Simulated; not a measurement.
Levels about the gap of amorphous alumina (Al₄₈O₇₂) (120 atoms in a cell of 1234 Å³, 3.29 g/cm³; zone centre alone, so wide bands show as single levels with stretches between that a denser mesh fills), at the geometry that PBE relaxed, where it gives 0.0 GPa on a denser mesh. The participation number counts the atoms over which a state spreads; weights are charges in smoothed Voronoi cells. The levels come from a single point, so bond lengths are those of that geometry. Method of the levels: PBE, scalar-relativistic without spin-orbit coupling. Sampling: the zone centre alone; Fermi-Dirac width 0.02 eV; no spin polarisation. At PBE the levels at the filled edge of the gap are localised (band-tail or defect states), and the nearest spread-out levels lie 4.1 eV apart at the zone centre.

The cell was made by melting and quenching with the CHGNet potential and then relaxed with DFT. O atoms were pushed apart under 1.9 Å during the dynamics, to hinder bonds among them. The hot cell started wider than the set density and was brought back towards it in steps. It is the lowest in DFT energy of 8 quenches. It is a model cell: composition and starting density were chosen by hand, and all elements were melted together. No dispersion term was used. Its density started from a set value of 3.32 and ended at 3.29 g/cm³. The quench (nominally 140 K/ps over its main leg) was far faster than any real one, so the model tends to hold more defects than a real film. A cell of this size samples the disorder only roughly. Volume and shape were free in the relaxation.

```csv
"E - E(highest filled), eV",filling,participation number,largest on,weight O,weight Al
-0.44,filled,5.8,"O, 3 neighbours",0.95,0.05
-0.39,filled,14.6,"O, 3 neighbours",0.95,0.05
-0.37,filled,14.0,"O, 3 neighbours",0.95,0.05
-0.30,filled,9.8,"O, 3 neighbours",0.95,0.05
-0.26,filled,18.9,"O, 3 neighbours",0.95,0.05
-0.18,filled,7.3,"O, 3 neighbours",0.95,0.05
0.00,filled,3.7,"O, 3 neighbours",0.95,0.05
3.61,empty,90.2,"Al, 4 neighbours",0.59,0.41
5.21,empty,33.9,"Al, 4 neighbours",0.61,0.39
5.45,empty,43.0,"Al, 4 neighbours",0.62,0.38
5.70,empty,36.9,"Al, 5 neighbours",0.58,0.42
5.79,empty,48.6,"Al, 5 neighbours",0.60,0.40
5.88,empty,71.0,"O, 4 neighbours",0.63,0.37
5.94,empty,54.4,"Al, 4 neighbours",0.61,0.39
```

Most localised among these is the filled level at +0.00 eV, on a O atom, which has 3 neighbours (Al 1.74 Å, Al 1.85 Å, Al 1.89 Å).
